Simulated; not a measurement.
AlN (wurtzite), cut as [0001] wire, hexagonal, bare {10-10} faces, 1 rings, 0.57 nm across; geometry relaxed with PBE. The relaxation kept the symmetry of its start, so a lower minimum of less symmetry isn't excluded. With PBE the gap on the k-mesh of the run is 2.24 eV. k-points: Γ-centred 1×1×5 mesh; occupations: Fermi-Dirac, 0.020 eV; spin polarisation not allowed. No spin-orbit coupling.

Q: What gap does HSE06 give on the same geometry and mesh?

A: 3.42 eV, wider by 1.18 eV.
